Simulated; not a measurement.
## (MgTe)6/(HgTe)6 zinc blende (001) superlattice on HgTe (MgTe held in this type, which need not be the stable form)

A (001) superlattice of 6 double layers of MgTe and 6 of HgTe (both in the zinc blende type), in-plane lattice that of HgTe; the cell holds Mg6Te12Hg6 (MgTe held in this type, which need not be the stable form).

Computed with PBE (plane waves to 420 eV, PAW). Scalar-relativistic, without spin–orbit coupling; with elements this heavy it can move edges by tenths of an eV. Its k-point mesh 7×7×1, Fermi–Dirac width 0.01 eV.

period: 38.85 Å
in-plane lattice vector: 4.705 Å
strain of bulk MgTe held on this lattice, in plane and along the normal: +2.21 %, then -3.03 %
PBE gap of the superlattice over the mesh and listed points off it: under 0.05 eV

```xyz
24
Lattice="4.7048 0.0000 0.0000 0.0000 4.7048 0.0000 0.0000 0.0000 38.8480" Properties=species:S:1:pos:R:3 pbc="T T T"
Mg     0.0000     0.0000     0.0446
Te     2.3524     0.0000     1.6238
Mg     2.3524     2.3524     3.2022
Te     0.0000     2.3524     4.7801
Mg     0.0000     0.0000     6.3577
Te     2.3524     0.0000     7.9354
Mg     2.3524     2.3524     9.5130
Te     0.0000     2.3524    11.0906
Mg     0.0000     0.0000    12.6686
Te     2.3524     0.0000    14.2469
Mg     2.3524     2.3524    15.8261
Te     0.0000     2.3524    17.3904
Hg     0.0000     0.0000    19.0598
Te     2.3524     0.0000    20.7164
Hg     2.3524     2.3524    22.3753
Te     0.0000     2.3524    24.0367
Hg     0.0000     0.0000    25.6979
Te     2.3524     0.0000    27.3593
Hg     2.3524     2.3524    29.0208
Te     0.0000     2.3524    30.6820
Hg     0.0000     0.0000    32.3434
Te     2.3524     0.0000    34.0023
Hg     2.3524     2.3524    35.6589
Te     0.0000     2.3524    37.3283
```
